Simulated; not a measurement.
zinc blende CdTe, (001) cell, strained to InSb +2.0% (held in plane at the lattice of InSb strained by +2 %): strain +2.37 and +2.37 % in plane, -3.10 % along the normal after relaxing.

```
CELL_PARAMETERS angstrom
      4.79040     0.00000     0.00000
      0.00000     4.79040     0.00000
      0.00000     0.00000     6.41242
ATOMIC_POSITIONS crystal
  Cd 0.00000 0.00000 0.00000
  Te 0.50000 0.00000 0.25000
  Cd 0.50000 0.50000 0.50000
  Te 0.00000 0.50000 0.75000
```

Values marked by level come from PBE (plane waves to 420 eV, PAW); r2SCAN (plane waves to 500 eV, PAW); PBE with spin-orbit coupling (plane waves to 420 eV, PAW); HSE06 (plane waves to 420 eV, PAW). Geometries and values that name no level are of the first. Values not marked SOC have no spin–orbit coupling. Its k-point mesh 7×7×5, Fermi–Dirac width 0.01 eV. HSE06 ran on meshes of its own (4×4×3); its edges and gaps are taken over the mesh and over extra points off it, mostly where PBE has its edges.

All levels ran on one geometry.

```tsv
level	mesh	gap (eV)	valence edge over the mean potential (eV)	conduction edge (eV)
PBE	7×7×5	0.43	-0.18	0.25
r2SCAN	7×7×5	0.92	-0.43	0.49
HSE06	4×4×3	[?]	[?]	[?]
PBE+SOC	7×7×5	0.21	0.05	0.26
```

Q: Some entries are withheld; supply them.

A: 
- HSE06, gap (eV): 1.25
- HSE06, valence edge over the mean potential (eV): -0.64
- HSE06, conduction edge (eV): 0.61
